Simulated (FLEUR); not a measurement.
Several settings converged on W (Im-3m, 1 atom in the cell)

```yaml
crystal:
  lattice:
    - [-1.57210, 1.57210, 1.57210]
    - [1.57210, -1.57210, 1.57210]
    - [1.57210, 1.57210, -1.57210]
  atoms:
    - { symbol: W, position: [0.00000, 0.00000, 0.00000] }
```

Base method: PBE, all-electron FLAPW (FLEUR), scalar-relativistic valence in FLEUR.

Base settings: Kmax = 4.2 1/bohr; GmaxXC = 16.8 1/bohr; xcFunctional = pbe; jspins = 1; l_soc = F; mode = hist; fermiSmearingEnergy = 0.00367493 Htr; mesh (inpgen div1-3) = 9 9 9; inpgen gamma flag = false; Gmax = 16.8 1/bohr.

Core times come from one kind of shared machine, to one figure; runs under 30 s give none.

**The width of Fermi-Dirac smearing**

In this ladder: kpt_div = 15 15 15.

Narrow widths need finer meshes than wide ones, so the last steps can hold mesh noise.

Only quantities that move along the ladder and can be compared are tabulated; pressure and forces are left out, as mesh noise rules them at narrow widths.

| fermiSmearingEnergy | free energy less the last step's (meV/atom) | energy extrapolated to zero width less the last step's (meV/atom) |
|---|---|---|
| 0.0367493 Htr | -1152.37 | 183.09 |
| 0.0183747 Htr | -225.07 | 33.68 |
| 0.0110248 Htr | -71.69 | 4.72 |
| 0.00734986 Htr | -29.43 | 1.95 |
| 0.00367493 Htr | -5.28 | 0.79 |
| 0.00183747 Htr | 0.00 | 0.00 |

Widest fermiSmearingEnergy that holds the free energy within 2 meV/atom: not settled: the last two steps still differ by 5.3 meV/atom, over half the tolerance, so the ladder does not show it.

Widest fermiSmearingEnergy that holds the energy extrapolated to zero width within 1 meV/atom: not settled: the last two steps still differ by 0.79 meV/atom, over half the tolerance, so the ladder does not show it.

The extrapolation to zero width removes most of the smearing's effect on the energy.

**The mesh under tetrahedron occupations**

In this ladder: mode = tetra; fermiSmearingEnergy = 0.0001 Htr; kpt_gamma = true.

Only quantities that move along the ladder and can be compared are tabulated.

```tsv
kpt_div	free energy less the last step's (meV/atom)	core time / last (rough)
6 6 6	139.77	–
8 8 8	88.89	–
9 9 9	68.75	–
12 12 12	40.68	–
14 14 14	31.85	0.1
18 18 18	16.93	0.2
22 22 22	9.25	0.2
27 27 27	4.04	0.5
34 34 34	0.00	1
```

Coarsest kpt_div that holds the free energy within 5 meV/atom: not settled: the last two steps still differ by 4.0 meV/atom, over half the tolerance, so the ladder does not show it.

On the base run: the starting cell has typed, rounded lattice constants, without a prior relaxation at this level. Its lattice was rescaled by up to half a per cent. Spin polarisation is off. Values depend on the basis (sphere radii, cutoffs, local orbitals), which need not be converged.

Left out of this page: 1 run of the series failed or unconverged; 1 run of the series outside the window shown, repeating another row's setting, or not comparable.
